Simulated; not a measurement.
# Worked energetics: Si(100)-2x1:H with two NH2

Si(100)-2x1:H with two NH2, 5 layers, surface cell 7.7 x 15.3 Å, 2x1x1 k points. Method: PBE-D3(BJ) (plane waves to 420 eV, PAW). The slab states were run without spin polarisation. No spin-orbit coupling. Static barriers from climbing-image NEB or a saddle search; ends from one prepared geometry each; cell and mesh not converged. The saddle order is not shown.

Step: TMI exchanges a ligand with a surface N-H group and alkane forms.

The adsorption energy of TMI at the start, against the free TMI and the surface before it arrives, is -0.84 eV.

Total energies of the cell in eV (only differences have meaning):

| state | energy (eV) |
|---|---|
| start | -33116.352 |
| top of the barrier | -33115.229 |
| end | -33116.565 |

Task: Work out the barrier, the reaction energy, the back barrier, whether reaction or desorption wins, the rate at 373 K and the temperature at which it reaches one per second, for an assumed prefactor of 1e13 per second.

Result: Barrier = -33115.229 - (-33116.352) = 1.12 eV. Reaction energy = -33116.565 - (-33116.352) = -0.21 eV. Back barrier = -33115.229 - (-33116.565) = 1.34 eV.
Against the free TMI and the slab the top lies at adsorption energy + barrier = -0.84 + 1.12 = +0.28 eV, above the separated reactants, so on energy alone an adsorbed molecule leaves more readily than it reacts.
With equal prefactors, reaction over desorption at 373 K = exp((0.84 - 1.12) / 0.0321) = about 10^-3.8; desorption usually has the larger prefactor, which lowers this ratio.
With an assumed prefactor of 1e13 per second, the rate at 373 K (kT = 0.0321 eV) is 1e13 x exp(-1.12 / 0.0321) = about 10^-2.2 per second, and it reaches one per second at T = 1.12 / (8.617e-5 x ln 1e13) = about 430 K. This rate is for a molecule that stays adsorbed; most leave first. A hydrogen atom moves in this step, so zero-point energy and tunnelling, left out here, usually make it faster, above all at low temperature.

Here TMI is trimethylindium.
